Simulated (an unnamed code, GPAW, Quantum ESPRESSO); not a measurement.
## One structure in several programs: VCrB2 (Amm2, 4 atoms in the cell)

Self-consistent single point.

```
VCrB2
1.0
    2.99017     0.00000     0.00000
    0.00000     1.51800     4.03244
    0.00000    -1.51800     4.03244
V Cr B
1 1 2
Direct
  0.50000   0.14781   0.14781
  0.00000   0.85370   0.85370
  0.00000   0.56275   0.56275
  0.50000   0.43574   0.43574
```

Shared settings, as the unnamed code writes them: kpoints.mp_grid.grid = 5 5 5; scf.occupations.method = fermi_dirac; scf.occupations.width = 0.05 eV. Potentials and cutoffs stand in the table.

```tsv
code	model	pressure (GPa)	largest force (eV/Å)	cutoff
GPAW	LDA (Perdew-Wang 92), GPAW PAW datasets LDA (gpaw-data 1.0.1)	–	0.259	950 eV
unnamed code	LDA (PW92), PAW files made with PBE	-26.51	0.272	420 eV
Quantum ESPRESSO	LDA (PZ), GBRV 1.5 ultrasoft (LDA) pseudopotentials	-25.83	0.261	50 Ry
```

Size of the force on each atom (eV/Å): Sizes of forces hide their directions.

```json
[
 {"code": "GPAW", "V1": "0.259", "Cr2": "0.212", "B3": "0.201", "B4": "0.247"},
 {"code": "unnamed code", "V1": "0.272", "Cr2": "0.221", "B3": "0.175", "B4": "0.225"},
 {"code": "Quantum ESPRESSO", "V1": "0.261", "Cr2": "0.200", "B3": "0.156", "B4": "0.216"}
]
```

A dash marks a value that a program does not give, or that is left out as unsure.

On the unnamed code's run: spin polarisation is off.

The spread over the programs that give each value: pressure within 0.68 GPa; largest force within 0.013 eV/Å.

The unnamed code's pressure is given at a fixed set of plane waves, as the other plane-wave codes print theirs; with its correction for the finite basis it is -26.35 GPa. The pressure of GPAW is left out: its cutoff lies under the one at which its stress was checked. The same LDA comes in different parametrisations, which differ slightly.

On the base mesh (9 9 9) the same programs gave: the unnamed code pressure -26.55 GPa; Quantum ESPRESSO pressure -25.87 GPa.

The starting cell comes from a database of computed structures (which also holds hypothetical and non-ambient phases and stackings), without a prior relaxation at this level. Its lattice was rescaled by a random factor within 2.5 % of one.

Keys are those of the unnamed code.
